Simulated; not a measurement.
The parent structure is BeTe in the zinc blende structure (space group F-43m, No. 216; a = 5.664 Å). Axes: x, y, z lie along the cube axes.

The change: biaxial strain +1.67 %, plane normal [111], relaxed out of plane (Cartesian); in-plane vectors clamped, the third vector and the atoms free.

Computed with PBE (plane waves to 420 eV, PAW, no spin-orbit coupling).

Problem. Give the band edges at the high-symmetry points of the new zone, measured from its valence-band maximum.

Solution. 
| point | valence edge (eV) | conduction edge (eV) |
|---|---|---|
| Γ | 0.00 | 3.31 |
| T | -1.26 | 2.70 |
| H₂ | -3.09 | 5.10 |
| H₀ | -3.09 | 5.10 |
| L | -1.09 | 2.93 |
| S₀ | -2.13 | 2.76 |
| S₂ | -2.13 | 2.76 |
| F | -2.50 | 1.98 |

The gap is 1.98 eV, indirect, Γ → F.

With Te present, leaving out spin-orbit coupling can change the band edges. Stability against distortions was not tested. Labels are those of the standard path for the cell's own space group.

The program is a code for electronic structure.
